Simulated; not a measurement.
Take KMgF3 in the cubic perovskite structure (space group Pm-3m, No. 221; a = 4.054 Å) as the base. Axes: x, y, z lie along the cube axes.

Level of theory: PBE, without spin-orbit coupling.

For the base:

| Quantity | Result |
|---|---|
| Smallest direct gap | 7.28 eV |
| Electron mass | 0.52 mₑ (at Γ) |
| Band gap | 6.96 eV |

Now apply this change: uniaxial strain ε_zz = +2.40 %, all other strain components held at zero; the atoms relax in the strained cell.

### Question
What happens to the smallest direct gap, energy relative to the base, stress, electron mass and band gap?

### Answer
The smallest direct gap shrinks by 0.17 eV to 7.11 eV; the energy rises by 2.7 meV/atom; the stress (xx, yy, zz, yz, xz, xy; compression positive) is (-0.87, -0.87, -2.55, 0.00, 0.00, 0.00) GPa; the electron mass is still 0.52 mₑ (at Γ); the band gap falls by 0.18 eV (6.96 eV → 6.78 eV).

Masses are band curvatures over ±0.01 Å⁻¹ around the edge. Whether these cells are dynamically stable was not tested.
